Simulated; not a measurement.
A run: Cu3N with a change (tensor shear ε_xy = +2.79 %); Kohn–Sham DFT with the PBE functional, run with PAW and 420 eV plane waves, no spin-orbit coupling.

Input:

Input:
```yaml
crystal:
  lattice:
    - [3.8269662371, 0.106772358, 0]
    - [0.106772358, 3.8269662371, 0]
    - [0, 0, 3.8269662371]
  atoms:
    - { symbol: N, position: [0, 0, 0] }
    - { symbol: Cu, position: [0.5, 0, 0] }
    - { symbol: Cu, position: [0, 0, 0.5] }
    - { symbol: Cu, position: [0, 0.5, 0] }
basis: { ecutwfc: 420, ecutrho_ratio: 4, xc_grid: 2, fft_grid_basis: typed }
kpoints: { mp_grid: { grid: [9, 9, 9] } }
hamiltonian:
  xc: pbe
  dispersion: none
  pseudopotentials: { kind: paw }
scf: { occupations: { method: fermi_dirac, width: 0.05 }, convergence: { dr2_threshold: 0.0000000004 } }
relax: { f_tol: 0.005, max_steps: 50 }
output: { forces: true, stress: true }
checkpoint: { write: state.ck, write_every: 1000 }
```

Output (explanatory and most iteration lines left out):

```
Relaxation: its limit of steps is 50 (relax.max_steps)
Pseudopotential: N, paw, valence charge 5
Pseudopotential: Cu, paw, valence charge 19
Crystal: 4 atoms, lattice volume = 56.005 Å³
Basis set: ecut = 420 eV, 1089 PW (Γ), exchange–correlation on 54×54×54 points (8 copies of the dense FFT grid, shifted against one another)
Bands: 38, of which v1, the nominal top of the filled ones, is band 31 counted from 1 (30 counted from 0)
Symmetry: 8 space group operations
Space group: Cmmm (ITA 65), of the structure as read, at distance tolerance 3.8e-5 Å
k-points: 125 of 729
Functional: x = pbe(κ = 0.804, μ = 0.2195149727645171), c = pbe(β = 0.06672455060314922)
SCF iter   1: F=—  HF=-20258.325711 eV  |F-HF|=—  |Δ(HF+E_count)|=         —  Δρ=3.17e-3  dr2=2.58e-3  ethr=1.77e-3  ⟨swp⟩=6.0  Hψ=16511  notcnv=0  defer=68
SCF iter   2: F=—  HF=-20258.325970 eV  |F-HF|=—  |Δ(HF+E_count)|=   2.58e-4  Δρ=1.70e-3  dr2=6.14e-4  ethr=4.17e-6  ⟨swp⟩=2.4  Hψ=9659  notcnv=0  defer=82
SCF 1 converged in 11 iterations: F = -20258.325871 eV  dr2 = 2.48e-10
relax step   1: F+E_penalty+E_count = -20258.32587122 eV  Δ(F+E_penalty+E_count) = +0.000e0 eV  max|allowed force component| = 6.469e-29 eV/Å  Δτ_max = 0.0000 Å  (11 SCF iters, accepted)
SCF converged after 11 iterations
Free energy (F): -20258.325871 eV
Internal energy: -20258.325800 eV  (E = F + TS)
E sigma→0 (E₀):  -20258.325836 eV
Entropy (-TS):   -0.000071 eV (-0.018 meV/atom)
Fermi energy:    11.267279 eV
--- Forces (eV/Å), atoms counted from 1 ---
  atom   1  N     -0.00000000    -0.00000000     0.00000000
  atom   2  Cu     0.00000000     0.00000000     0.00000000
  atom   3  Cu     0.00000000     0.00000000     0.00000000
  atom   4  Cu     0.00000000     0.00000000     0.00000000
--- Stress (GPa, compression-positive) ---
        0.125382      -1.086083       0.000000
       -1.086083       0.125382       0.000000
        0.000000       0.000000      -0.060194
  P = ⅓ Tr σ = 0.0635 GPa (0.635 kbar)
--- Relaxed structure (1 steps of the walk, 1 accepted, 0 SCFs on fresh bases) ---
  atoms:
    - { symbol: N, position: [0.0, 0.0, 0.0] }
    - { symbol: Cu, position: [0.5, 0.0, 0.0] }
    - { symbol: Cu, position: [0.0, 0.0, 0.5] }
    - { symbol: Cu, position: [0.0, 0.5, 0.0] }
```

The cells carry an imposed strain or load. Whether these cells are dynamically stable was not tested. The final runs are not spin-polarised. The cell was made from Cu3N (space group Pm-3m, No. 221) by this change: tensor shear ε_xy = +2.79 %.
